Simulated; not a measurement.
The reference is SnO (space group Cmce, No. 64; a = 4.509 Å, b = 5.163 Å, c = 12.144 Å; a layered crystal, not the common tetragonal litharge phase). Axes: x, y, z lie along a, b, c of the conventional cell.

All numbers come from an electronic-structure code, r2SCAN+rVV10, PAW, cutoff 500 eV, no spin-orbit coupling.

Strains are applied to the cell and any free atomic positions relax; under biaxial strain the out-of-plane vector relaxes too.

One change was made to it. Results:

| quantity | base | after |
|---|---|---|
| valence-band top at Γ (three highest levels, from the VBM) | 0.00, -1.71, -2.67 eV | 0.00, -1.79, -2.69 eV |
| band gap | 1.64 eV | 1.48 eV |

Task: Name the change that was made.
A. strain tensor (xx, yy, zz, yz, xz, xy) = (−2.53, +0.57, −0.84, +0.59, −0.77, −0.16) %
B. uniaxial strain ε_zz = +2.47 %
C. biaxial strain −3.70 %, plane normal [001], relaxed out of plane
D. strain tensor (xx, yy, zz, yz, xz, xy) = (−0.41, +1.40, −2.04, −2.18, −0.09, −0.44) %

Result: D, strain tensor (xx, yy, zz, yz, xz, xy) = (−0.41, +1.40, −2.04, −2.18, −0.09, −0.44) %. For comparison, the band gap in the other runs: strain tensor (xx, yy, zz, yz, xz, xy) = (−2.53, +0.57, −0.84, +0.59, −0.77, −0.16) % gives 1.53 eV; biaxial strain −3.70 %, plane normal [001], relaxed out of plane gives 1.65 eV; uniaxial strain ε_zz = +2.47 % gives 1.78 eV.

No phonon test of stability was made.
